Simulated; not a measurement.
Consider ScAl₃ in the Cu3Au type structure (space group Pm-3m, No. 221; a = 4.107 Å; relaxed with 0.1 eV smearing). Axes: x, y, z lie along the cube axes.

Structures relaxed with PBE, spin-orbit coupling left out.

Base:

Simulated powder pattern, Cu Kα1, λ = 1.54056 Å (kinematic, ideal powder, no thermal factors, no anomalous dispersion; the 8 strongest lines at most, above 2 %, up to 2θ = 90°):

| 2θ (°) | I/Imax (%) | hkl |
|---|---|---|
| 21.62 | 6.8 | (100) |
| 30.76 | 5.4 | (110) |
| 37.92 | 100 | (111) |
| 44.07 | 48 | (200) |
| 49.60 | 2.3 | (210) |
| 64.08 | 30 | (220) |
| 76.94 | 34 | (311) |
| 81.05 | 9.7 | (222) |

Perturbation: biaxial strain +1.54 %, plane normal [001], relaxed out of plane (Cartesian); in-plane vectors clamped, the third vector and the atoms free.

After the change:

Simulated powder pattern, Cu Kα1, λ = 1.54056 Å (kinematic, ideal powder, no thermal factors, no anomalous dispersion; the 8 strongest lines at most, above 2 %, up to 2θ = 90°):

```
2θ (°)  I/Imax (%)    hkl
------  ----------  -----
37.61          100  (111)
43.36           33  (200)
44.39           15  (002)
63.00           10  (220)
63.79           20  (202)
75.75           23  (311)
77.21           11  (113)
80.29          9.7  (222)
```

The indices refer to the base's conventional cell; one index is shown for lines that coincide. The space group is now P4/mmm (No. 123).

Whether these cells are dynamically stable was not tested. The final runs are not spin-polarised.
